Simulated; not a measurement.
Starting geometry of a relaxation of a model of amorphous Si₁₆O₂₄C₁₂H₃₂, as a machine-learned potential (CHGNet) left it. It is a model cell: composition and starting density were chosen by hand, and all elements were melted together.

```
CELL_PARAMETERS angstrom
     10.74911     0.00000     0.00000
      0.00000    10.74911     0.00000
      0.00000     0.00000    10.74911
ATOMIC_POSITIONS crystal
  Si 0.01551 0.06514 0.42794
  Si 0.28487 0.13993 0.31366
  Si 0.24016 0.64716 0.42155
  Si 0.76977 0.54144 0.02303
  Si 0.30499 0.11269 0.02659
  Si 0.72791 0.72295 0.82851
  Si 0.85827 0.34809 0.98503
  Si 0.01345 0.79571 0.51424
  Si 0.32416 0.15984 0.68109
  Si 0.95013 0.56580 0.64928
  Si 0.08105 0.69237 0.16550
  Si 0.79708 0.68130 0.21063
  Si 0.26455 0.59275 0.99151
  Si 0.09542 0.41678 0.85529
  Si 0.38713 0.30108 0.53106
  Si 0.92556 0.92794 0.16490
  O  0.63149 0.83977 0.84657
  O  0.38362 0.02805 0.34304
  O  0.00715 0.94856 0.52416
  O  0.66148 0.19284 0.32710
  O  0.14873 0.68715 0.02675
  O  0.79668 0.53917 0.65551
  O  0.32115 0.26371 0.39063
  O  0.58548 0.24530 0.86593
  O  0.04783 0.84160 0.19291
  O  0.24151 0.21564 0.92939
  O  0.01605 0.37471 0.97647
  O  0.71455 0.96279 0.63761
  O  0.24565 0.52771 0.51977
  O  0.15637 0.76258 0.48038
  O  0.91136 0.76862 0.40411
  O  0.22387 0.49109 0.88642
  O  0.21953 0.98483 0.02098
  O  0.12884 0.29616 0.76653
  O  0.27229 0.17066 0.16565
  O  0.30179 0.50486 0.11410
  O  0.01228 0.51480 0.77496
  O  0.95329 0.02433 0.05149
  O  0.91688 0.03194 0.30181
  O  0.97581 0.71687 0.63890
  C  0.17534 0.60192 0.27261
  C  0.53384 0.17309 0.92949
  C  0.23288 0.50034 0.21907
  C  0.47240 0.09375 0.99974
  C  0.19989 0.19176 0.80559
  C  0.77303 0.84811 0.16499
  C  0.56038 0.28133 0.51576
  C  0.35792 0.47471 0.56895
  C  0.84098 0.65906 0.37729
  C  0.70688 0.62088 0.69264
  C  0.67246 0.56886 0.16487
  C  0.61378 0.23518 0.41647
  H  0.61461 0.58782 0.66194
  H  0.72716 0.85383 0.07319
  H  0.65248 0.00231 0.58441
  H  0.35292 0.48320 0.67086
  H  0.90619 0.10251 0.74178
  H  0.13812 0.10998 0.80385
  H  0.26932 0.05302 0.61173
  H  0.03464 0.01261 0.01119
  H  0.66086 0.48946 0.22762
  H  0.69713 0.61520 0.93021
  H  0.62418 0.30530 0.59310
  H  0.77124 0.02950 0.66331
  H  0.85717 0.76652 0.85640
  H  0.95554 0.17353 0.48378
  H  0.64354 0.89941 0.77709
  H  0.75960 0.65349 0.43939
  H  0.70885 0.89166 0.23228
  H  0.14863 0.09019 0.36560
  H  0.23362 0.40836 0.26114
  H  0.24616 0.91189 0.97437
  H  0.99396 0.49696 0.53889
  H  0.94226 0.64604 0.14666
  H  0.52425 0.00994 0.02886
  H  0.36835 0.94504 0.31049
  H  0.90082 0.17001 0.72364
  H  0.36689 0.70334 0.40931
  H  0.84727 0.09201 0.29599
  H  0.89777 0.57415 0.38742
  H  0.44014 0.52733 0.53644
  H  0.58213 0.61151 0.14432
  H  0.37534 0.66286 0.94903
  H  0.85347 0.28141 0.10861
```

The numbers are results of PBE, scalar-relativistic without spin-orbit coupling (plane waves to 420 eV, PAW), not measurements. Sampling: the zone centre alone; Fermi-Dirac width 0.02 eV; no spin polarisation. The cell is held.

Bonds are counted up to Si-Si 2.60 Å, Si-O 2.02 Å, Si-C 2.19 Å, Si-H 1.76 Å, O-O 1.58 Å, O-C 1.66 Å, O-H 1.22 Å, C-C 1.78 Å, C-H 1.32 Å, H-H 0.90 Å. Two cations that share two anions don't count as bonded, nor two that share one unless they lie closer than Si-Si 2.38 Å, Si-C 2.00 Å, C-C 1.63 Å.

Task: What does the relaxation do?

Result: The energy falls by 93 meV/atom in 119 steps, and the largest force component goes from 2.73 to 0.008 eV/Å. The calculation finished and met its thresholds. Stress components of up to 0.6 GPa stay. Mean coordination at one set of cut-offs (metal atoms count anions alone where O, N, F or Cl are present): Si 3.94 to 3.88, O 1.96 to 1.96, C 3.25 to 3.25, H 1.09 to 1.00. A later run seeded with moments lost them.

Task: How do the atoms move (Å, apart from the cell's own change and a common shift)?

Result: 
| atom | dx | dy | dz |
|---|---|---|---|
| O28 | -3.77 | -1.03 | 1.49 |
| H55 | -3.54 | -1.82 | 1.26 |
| H64 | -3.86 | -0.99 | 0.89 |
| H71 | 2.21 | 1.36 | 0.07 |
| H70 | -0.23 | 1.70 | -1.75 |
| O20 | -0.88 | -1.88 | 0.47 |
| H67 | -1.45 | -1.14 | 1.01 |
| Si9 | -1.32 | 0.05 | -1.18 |
| H76 | -1.32 | 0.57 | -0.87 |
| C43 | 1.38 | 0.84 | 0.00 |
| C52 | -0.73 | -1.40 | 0.11 |
| H77 | -0.45 | -1.10 | 1.03 |
| H79 | 1.35 | 0.62 | -0.24 |
| O18 | -1.06 | 0.47 | -0.85 |
| Si2 | -0.27 | 0.77 | -1.15 |
| O26 | 0.47 | 0.10 | -1.30 |
| O31 | 1.11 | -0.74 | -0.04 |
| O35 | 0.44 | 0.61 | -1.09 |
| C41 | 1.13 | 0.59 | 0.06 |
| H57 | -0.55 | -0.95 | 0.35 |
| H84 | 0.67 | 0.06 | 0.87 |
| Si5 | 0.27 | 0.38 | -0.99 |
| O24 | 0.39 | 0.00 | -1.02 |
| C47 | -0.58 | -0.85 | -0.29 |
| H74 | 1.01 | 0.01 | 0.33 |
| H78 | 0.76 | 0.06 | 0.73 |
| H61 | -0.16 | 0.71 | 0.76 |
| C42 | 0.33 | 0.08 | -1.00 |
| C44 | 0.23 | 0.16 | -0.99 |
| H63 | -0.63 | -0.74 | -0.31 |
| O17 | -0.48 | -0.48 | 0.76 |
| O23 | 0.10 | 0.40 | -0.88 |
| H69 | 0.78 | 0.21 | 0.50 |
| O39 | 0.85 | 0.38 | 0.10 |
| H72 | 0.20 | 0.42 | -0.80 |
| H54 | 0.63 | 0.48 | 0.45 |
| Si7 | -0.09 | -0.45 | 0.77 |
| H83 | -0.19 | -0.41 | -0.77 |
| H66 | -0.64 | -0.51 | 0.33 |
| O33 | 0.25 | 0.40 | -0.71 |
| Si11 | 0.77 | 0.30 | 0.19 |
| Si15 | -0.33 | -0.17 | -0.76 |
| H56 | 0.44 | -0.62 | -0.36 |
| O25 | 0.74 | 0.29 | 0.27 |
| Si4 | 0.21 | -0.18 | 0.79 |
| H68 | 0.71 | 0.40 | 0.12 |
| Si3 | 0.73 | 0.22 | 0.28 |
| C46 | 0.67 | 0.25 | 0.39 |
| C45 | -0.35 | 0.32 | -0.65 |
| O32 | -0.49 | -0.07 | 0.61 |
| H75 | 0.19 | 0.33 | -0.69 |
| O36 | 0.65 | 0.40 | -0.16 |
| Si16 | 0.68 | 0.21 | 0.27 |
| O30 | 0.62 | 0.06 | 0.41 |
| H81 | 0.37 | -0.53 | -0.34 |
| H62 | 0.40 | -0.37 | 0.45 |
| O21 | 0.60 | 0.35 | 0.10 |
| C51 | 0.02 | 0.37 | 0.52 |
| H60 | 0.58 | 0.13 | 0.12 |
| H65 | -0.38 | 0.12 | 0.45 |
| O38 | 0.57 | 0.03 | 0.13 |
| O27 | -0.34 | -0.46 | -0.09 |
| H58 | -0.33 | 0.45 | -0.14 |
| O37 | -0.38 | 0.17 | 0.39 |
| Si8 | 0.52 | -0.21 | 0.10 |
| Si1 | 0.03 | 0.05 | 0.56 |
| C48 | 0.27 | -0.34 | -0.34 |
| O34 | -0.19 | 0.46 | -0.18 |
| C49 | 0.52 | -0.05 | 0.02 |
| O22 | -0.08 | 0.46 | -0.05 |
| H82 | 0.13 | 0.36 | 0.23 |
| H53 | -0.12 | 0.42 | 0.09 |
| O29 | 0.44 | 0.05 | -0.01 |
| Si14 | -0.38 | 0.02 | 0.19 |
| H73 | -0.10 | -0.09 | 0.40 |
| C50 | -0.14 | 0.34 | 0.17 |
| Si6 | -0.24 | -0.06 | 0.30 |
| Si12 | 0.30 | 0.13 | 0.10 |
| O40 | 0.31 | -0.01 | 0.12 |
| O19 | 0.12 | -0.28 | -0.11 |
| Si10 | -0.12 | 0.11 | 0.23 |
| H80 | -0.08 | -0.24 | 0.03 |
| H59 | -0.03 | -0.10 | -0.18 |
| Si13 | 0.10 | 0.02 | -0.10 |
